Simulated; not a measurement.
Band offsets of MgSe less GaAs at a (110) junction, both in the zinc blende type (MgSe held in this type, which need not be the stable form) on the lattice of GaAs, plain interfaces, from a 7/7 superlattice relaxed at PBE. Every level ran on that geometry; hybrids on coarser meshes.

Levels used, each named beside its values: PBE (plane waves to 420 eV, PAW); HSE06 (plane waves to 420 eV, PAW); HSE06 with spin-orbit coupling (plane waves to 420 eV, PAW). Geometries and values that name no level are of the first. Values not marked SOC have no spin–orbit coupling; PBE gaps are too small against experiment. Its k-point mesh 8×6×1, Fermi–Dirac width 0.01 eV. HSE06 ran on meshes of its own (5×4×5, 4×3×1, 4×3×4); its edges and gaps are taken over the mesh and over extra points off it, mostly where PBE has its edges.

| level | valence offset (eV) | conduction offset (eV) | alignment |
|---|---|---|---|
| PBE | -1.37 | – | – |
| HSE06 edges, PBE line-up | [?] | [?] | [?] |
| HSE06 | [?] | [?] | – |
| HSE06+SOC | [?] | [?] | [?] |

Fill in the missing entries.


- HSE06 edges, PBE line-up, valence offset (eV): -1.62
- HSE06 edges, PBE line-up, conduction offset (eV): +0.76
- HSE06 edges, PBE line-up, alignment: type I
- HSE06, valence offset (eV): -1.63
- HSE06, conduction offset (eV): +0.75
- HSE06+SOC, valence offset (eV): -1.67
- HSE06+SOC, conduction offset (eV): +0.73
- HSE06+SOC, alignment: type I

Against the last row, PBE's valence offset differs by +0.30 eV (PBE less that row).
